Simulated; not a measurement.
The starting structures come from a database of crystals and need not be the phases stable at ambient conditions.

# Evanescent states of Rb₂TeBr₆ (I4/m, not sure to be the ambient phase, 9 atoms a cell, 35.6 Å³ an atom) along the normal of (001)

Calculation: r2SCAN (plane waves, PAW).

No gap correction and no spin-orbit coupling.

Energies count from the valence-band top; κ is the least over a 4×4 mesh across the current.

| E (eV) | κ (1/Å) | where |
|---|---|---|
| 0.06 | 0.114 | Γ |
| 0.18 | 0.174 | Γ |
| 0.30 | 0.214 | Γ |
| 0.42 | 0.246 | Γ |
| 0.54 | ? | Γ |
| 0.66 | ? | Γ |
| 0.78 | ? | off Γ |
| 0.90 | ? | off Γ |
| 1.02 | ? | off Γ |
| 1.14 | ? | off Γ |
| 1.26 | ? | off Γ |
| 1.38 | ? | off Γ |
| 1.50 | ? | off Γ |
| 1.62 | ? | off Γ |
| 1.74 | 0.206 | off Γ |
| 1.86 | 0.182 | off Γ |
| 1.98 | 0.151 | off Γ |
| 2.10 | 0.105 | off Γ |

Some entries are withheld; supply them.


- 0.54, κ (1/Å): 0.271
- 0.66, κ (1/Å): 0.292
- 0.78, κ (1/Å): 0.294
- 0.90, κ (1/Å): 0.289
- 1.02, κ (1/Å): 0.283
- 1.14, κ (1/Å): 0.276
- 1.26, κ (1/Å): 0.266
- 1.38, κ (1/Å): 0.255
- 1.50, κ (1/Å): 0.242
- 1.62, κ (1/Å): 0.226
